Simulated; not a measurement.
Structures of equal composition on the (000-1) surface of 4H silicon carbide (C plane on top): (√3x√3)R30° Pb adatom at H3; (√3x√3)R30° Pb adatom at T4. The slabs share one bottom face, and each structure is named by its start. These are constructed structures in small cells; real faces may alloy, dewet or reconstruct in larger ones, and not all known structures of the face are among them. Slabs of about 11 Å, Fermi-Dirac smearing of 0.025 eV. Bottom of the slabs: H caps. Relaxed from the named starts with such symmetry as they have, on meshes of like density; energies extrapolated to zero smearing; spin only where a row says so; no spin-orbit coupling, no U. Brackets mark spin-polarised runs, whose order is one that fits the cell. Where a second, spin-polarised start was run, the lower counts.

Calculation: r2SCAN, at the PBE geometry (plane waves to 500 eV, PAW).

**Question.** Put the candidates in order of energy per 1x1 cell, lowest first, for r2SCAN, at the PBE geometry.

**Answer.** (√3x√3)R30° Pb adatom at H3 (0.000 eV [spin, 1.0 μB a cell], a narrow gap of 0.15 eV by band count), (√3x√3)R30° Pb adatom at T4 (0.048 eV [spin, 1.0 μB a cell], a gap of only 0.03 eV by band count, about the smearing width, so partly filled levels remain)
